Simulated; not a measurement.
Subject: the energy of the reaction as written. Reaction: 2 Sn (white tin) + O2 (gas) → cell A. The sign is products less reactants.

Cell A: a layer of SnO (P4/nmm), 4 atoms, square cell of 3.84 Å (14.7 Å²), symmetry P4/nmm, 2.4 Å thick under 16 Å of vacuum, in-plane vectors held at the crystal's; planes from bottom to top: Sn | O2 | Sn; all atoms within 0.5 Å of the crystal's sites, so no reconstruction; spin state with PBE: run without spin, k-point mesh 8×8×1.
```yaml
crystal:
  lattice:
    - [3.83665, 0.00000, 0.00000]
    - [0.00000, 3.83665, 0.00000]
    - [0.00000, 0.00000, 18.24118]
  atoms:
    - { symbol: Sn, position: [0.00000, 0.50000, 0.56452] }
    - { symbol: Sn, position: [0.50000, 0.00000, 0.43548] }
    - { symbol: O, position: [0.50000, 0.50000, 0.50000] }
    - { symbol: O, position: [0.00000, 0.00000, 0.50000] }
```

Reference: Sn (white tin, I4₁/amd), 2 atoms in the cell, k-point mesh 22×22×22 on the run's own vectors. Conventional cell: a = 5.863 Å, b = 5.863 Å, c = 3.168 Å, α = 90.00°, β = 90.00°, γ = 90.00°.

Reference: an isolated O2 molecule (triplet) in a box of 11 × 11 × 13 Å.

All numbers come from an electronic-structure code, plane waves with PAW, the program's default PAW set, cutoff 420 eV, 500 eV for r2SCAN. The structures are at rest with PBE+D3(BJ), within the held lattices; other levels are single points on them. HSE06 runs on coarser k-point meshes, mended by the PBE difference between the two meshes. Some cells are metallic or hold partly filled levels, where a hybrid on a coarse mesh is less sure. Neutral cells; Fermi-Dirac smearing of at most 0.10 eV in the solids, energies taken to zero width. The lattices are those relaxed with PBE+D3(BJ), so at other levels the solids can be strained, which adds to the spread. A dispersion term (D3(BJ), or D4 for r2SCAN) was computed beside these levels and is taken off wherever the name lacks it. Nuclei at rest; no vibrational terms. The runs are scalar-relativistic, without spin-orbit coupling.

Task: Estimate the value that PBE returns for this input.

Result: -5.00 eV, for 2 Sn (white tin) + O2 (gas) → cell A.

Task: What do the other levels give, and how wide is the spread?

Result: 
```csv
Level,value (eV),less PBE
PBE+D3(BJ),-4.76,0.24
r2SCAN,-5.47,-0.47
r2SCAN+D4,-5.40,-0.40
HSE06,-4.91,0.09
```

The levels span 0.71 eV, from r2SCAN (-5.47) to PBE+D3(BJ) (-4.76).
